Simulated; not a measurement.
Data:

```yaml
crystal:
  lattice:
    - [3.66449, 0.00000, 0.00000]
    - [-1.83224, 3.17354, 0.00000]
    - [0.00000, 0.00000, 18.93629]
  atoms:
    - { symbol: Sn, position: [0.00000, 0.00000, 0.50000] }
    - { symbol: S, position: [0.33333, 0.66667, 0.57873] }
    - { symbol: S, position: [0.66667, 0.33333, 0.42127] }
```

Method: PBE, rigid bands (plane waves, PAW, scalar-relativistic). Condition of this run: biaxial strain -1 %. How the cell was made: cell and atoms relaxed with PBE, then loaded as said.

Problem. What conductivity effective mass do dilute electrons have at 300 K?

Solution. 0.40 mₑ in the plane of the sheet.

Problem. Predict the hole conductivity mass (n e² τ/σ) at 300 K, by direction if it differs.

Solution. 0.55 mₑ, the same along all in-plane directions. Across the vacuum the single layer doesn't conduct, so no mass is defined there.

Problem. And the band gap?

Solution. 1.55 eV at this level; semilocal functionals usually fall short of the measured gap.

Rigid bands, one relaxation time for all states, no polarons. Spin-orbit coupling is left out; where it splits the top of the valence band it changes the hole mass and lowers the gap.
